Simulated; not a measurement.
Response to strain in BaTiO3

The reference is BaTiO3 (space group P4mm, No. 99; a = 3.985 Å, c = 4.204 Å). Axes: x, y, z lie along a, b, c of the conventional cell.

Strains are applied to the cell and any free atomic positions relax; under biaxial strain the out-of-plane vector relaxes too; under stress the whole cell relaxes.

The values are results of PBE, no SOC, earlier PAW set, not measurements.

Notes on the quantities. energy relative to the base: free energy F.

```csv
case,gap character,band gap,energy relative to the base,smallest direct gap,shortest interatomic distance
base,"indirect, A → Γ",1.85 eV,0 meV/atom,2.39 eV,1.811 Å
"biaxial strain −0.81 %, plane normal [001], relaxed out of plane","indirect, A → Γ",1.87 eV,+1.2 meV/atom,2.48 eV,1.806 Å
"biaxial strain −0.56 %, plane normal [001], relaxed out of plane","indirect, A → Γ",1.86 eV,…,…,…
isotropic strain −2.12 %,"indirect, A → Γ",1.93 eV,+23 meV/atom,2.40 eV,1.837 Å
isotropic strain −0.31 %,"indirect, A → Γ",1.86 eV,+0.5 meV/atom,2.40 eV,1.815 Å
uniaxial strain ε_xx = +0.43 %,"indirect, R → Γ",1.84 eV,+0.2 meV/atom,2.38 eV,1.810 Å
"uniaxial stress, 3 GPa compression along z","indirect, A → Γ",1.84 eV,+4.3 meV/atom,2.20 eV,1.838 Å
```

### Question
What belongs in the blanks?

### Answer

- biaxial strain −0.56 %, plane normal [001], relaxed out of plane, energy relative to the base: +0.6 meV/atom
- biaxial strain −0.56 %, plane normal [001], relaxed out of plane, smallest direct gap: 2.45 eV
- biaxial strain −0.56 %, plane normal [001], relaxed out of plane, shortest interatomic distance: 1.808 Å

Stability under load was not tested beyond the relaxation. The final runs are not spin-polarised. k-point labels follow each cell's own Brillouin zone.
